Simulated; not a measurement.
**A computed series for BaTiO3: response to strain**

The parent structure is BaTiO₃ (space group R3m, No. 160; a = 5.727 Å, c = 7.071 Å (hexagonal axes)). Axes: x lies along a and z along c of the hexagonal cell.

Strains are applied to the cell and any free atomic positions relax; under biaxial strain the out-of-plane vector relaxes too.

Level of theory: PBE/PAW, without spin-orbit coupling, earlier PAW set.

Notes on the quantities. pressure: mean of the normal stresses, compression positive; band gap: an upper bound: an edge found on the path is not a true extremum; the base alone.

```tsv
variant	largest internal atomic displacement	pressure	band gap	space group
base	–	0.00 GPa	2.63 eV	R3m (No. 160)
biaxial strain −0.66 %, plane normal [001], relaxed out of plane	–	1.27 GPa	2.60 eV	R3m (No. 160)
isotropic strain +1.05 %	0.024 Å	-2.70 GPa	2.78 eV	R3m (No. 160)
isotropic strain +1.13 %	0.026 Å	-2.88 GPa	2.79 eV	R3m (No. 160)
uniaxial strain ε_xx = +5.80 %	0.058 Å	-4.46 GPa	2.69 eV	Cm (No. 8)
```

No phonon test of stability was made. The final runs are not spin-polarised. This is not the structure that BaTiO3 has at room temperature and ambient pressure.
